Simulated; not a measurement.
Start of a relaxation of zinc blende SiC, (110) cell, strained to GaN (held in plane at the lattice of GaN):

```xyz
4
Lattice="3.2163 0.0000 0.0000 0.0000 4.5485 0.0000 0.0000 0.0000 3.0120" Properties=species:S:1:pos:R:3 pbc="T T T"
Si     0.0000     0.0000     0.0000
C      1.6082     1.1371     0.0000
Si     1.6082     2.2743     1.5060
C      0.0000     3.4114     1.5060
```

Calculation: PBE (plane waves to 420 eV, PAW). Spin–orbit coupling is left out. Its k-point mesh 10×7×10, Fermi–Dirac width 0.01 eV.

Held fixed: cell quantities a, b, angles; free forces relaxed under 0.01 eV/Å.

Problem. What does it relax into, and how much energy is released?

Solution. The energy falls by 0.031 eV, and the end has space group Imm2, which the start had and the run cannot lower.

```xyz
4
Lattice="3.2163 0.0000 0.0000 0.0000 4.5485 0.0000 0.0000 0.0000 3.0698" Properties=species:S:1:pos:R:3 pbc="T T T"
Si     0.0000     0.0063     0.0000
C      1.6082     1.1309     0.0000
Si     1.6082     2.2805     1.5349
C      0.0000     3.4051     1.5349
```
